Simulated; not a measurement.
Band offset of MgO/ZnO (11-20) on GaN by the potential line-up, from a (11-20) superlattice of 7 layers of MgO and 7 of ZnO (both in the wurtzite type), in-plane lattice that of GaN; the cell holds Mg14O28Zn14 (MgO held in this type, which need not be the stable form). Offsets are the edge of ZnO less that of MgO.

Values marked by level come from PBE (plane waves to 420 eV, PAW); HSE06 (plane waves to 420 eV, PAW); HSE06 with spin-orbit coupling (plane waves to 420 eV, PAW). Geometries and values that name no level are of the first. Values not marked SOC have no spin–orbit coupling; PBE gaps are too small against experiment. Its k-point mesh 4×5×1, Fermi–Dirac width 0.01 eV. HSE06 ran on meshes of its own (3×3×1, 4×4×6, 3×3×5); its edges and gaps are taken over the mesh and over extra points off it, mostly where PBE has its edges.

| quantity (eV) | MgO | ZnO |
|---|---|---|
| valence edge over the bulk's mean potential (HSE06) | 1.050 | 1.972 |
| conduction edge over the same (HSE06) | 6.178 | 4.396 |

In the superlattice the mean electrostatic potential energy in ZnO lies +0.302 eV against that in MgO (PBE).

**Question.** Work out the offsets and the type of alignment.

**Answer.** Valence: 1.972 − (1.050) + (+0.302) = +1.22 eV. Conduction: 4.396 − (6.178) + (+0.302) = -1.48 eV. The junction is type I (straddling).
